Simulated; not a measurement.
The reference is CrI₃ in the BiI3 type structure (space group R-3, No. 148; a = 6.818 Å, c = 19.478 Å (hexagonal axes); ferromagnetic; layered, stacked along the Cartesian z axis).

Calculations: PBE-D3(BJ)/PAW, spin-orbit coupling left out.

Before the change:

```
Quantity    Value
--------  -------
Band gap  1.08 eV
```

The change: the layers are restacked (one layer a cell, next layer not shifted, start P-3; a/√3 is a third of the long diagonal of a hexagonal layer's cell, and shifts in brackets are in units of the in-plane vectors) and relaxed.

Starting cell:

```
CELL_PARAMETERS angstrom
      0.00000     0.00000    -6.49258
     -3.40909    -5.90471     0.00000
     -3.40909     5.90471     0.00000
ATOMIC_POSITIONS crystal
  I  0.00000 0.00153 0.65204
  I  0.00000 0.65051 0.99847
  I  0.00000 0.34796 0.34949
  Cr 0.76213 0.66667 0.33333
  Cr 0.75904 0.33333 0.66667
  I  0.52117 0.65204 0.65051
  I  0.52117 0.99847 0.34796
  I  0.52117 0.34949 0.00153
```

### Question
What happens to the energy relative to the base?

### Answer
The energy grows by 8 meV/atom.

### Question
What does the calculation give for the band gap after the change?

### Answer
The band gap drops by 0.19 eV (1.08 eV → 0.89 eV).

### Question
How does this affect the gap character?

### Answer
The gap character (in this cell's own zone, which can be folded) comes out as indirect, M → Γ.

### Question
What happens to the gap between layers?

### Answer
The gap between layers comes out as 3.53 Å.

### Question
Estimate the effect on the layer repeat distance.

### Answer
The layer repeat distance amounts to 6.63 Å.

The magnetic state is the one reached from the starting moments; the real material's order can differ, and small cells can't hold many antiferromagnetic ones. With I present, leaving out spin-orbit coupling can change the band edges. Stability against distortions was not tested. Labels are those of the standard path for the cell's own space group.
